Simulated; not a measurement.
Cl on the 1x1 (101) surface of anatase TiO2 (cut with top plane O), one in a 2x1 cell, energies for each (39.6 Å²). Energies are against ½ Cl2(g), without zero-point or thermal terms; each row is named by its start (#2, #3: further inequivalent places of a kind).

All values below come from PBE (plane waves to 420 eV, PAW).

Model: 37-atom slab, 9.4 Å thick at the start under the adsorbate (thin: gaps and levels are the slab's own), 3x4x1 mesh, Fermi-Dirac 0.01 eV, dipole correction, 14 atoms held, the rest relaxed; each run with such symmetry as its start has; spin-polarised, no spin-orbit, no U, no dispersion correction.

A negative adsorption energy means that the adsorbate is more stable on the surface than in its reference. Starts that drift may end in the same place. Heights count from the host atoms within 0.3 Å of the top one.

```
starting site                                                                    E_ads (eV)  height (Å)  nearest host atom (Å)                     bonded to  change of the vacuum step (eV)  lateral drift (Å)  moment (μB)
-------------------------------------------------------------------------------  ----------  ----------  ---------------------  ----------------------------  ------------------------------  -----------------  -----------
top O                                                                                  0.92        1.71                 O 2.35                            Ti                            0.41                1.5          1.0
top O #2                                                                               0.91        1.49                 O 2.42                            Ti                            0.46                1.1          1.0
over Ti at depth 0.9 Å                                                                 0.92        1.71                 O 2.35                            Ti                            0.42                0.1          1.0
over Ti at depth 1.4 Å (the adsorbate is not bonded to the surface)                    1.13        1.87                 O 2.46  none within bonding distance                            0.95                1.0          1.0
hollow O-O-O over O at depth 4.4 Å (the adsorbate is not bonded to the surface)        1.13        1.87                 O 2.46  none within bonding distance                            0.95                1.7          1.0
bridge O-O-O (span 3.8 Å) (the adsorbate is not bonded to the surface)                 1.13        1.87                 O 2.46  none within bonding distance                            0.95                1.6          1.0
bridge O-O (span 2.8 Å)                                                                0.92        1.71                 O 2.35                            Ti                            0.40                1.0          1.0
```
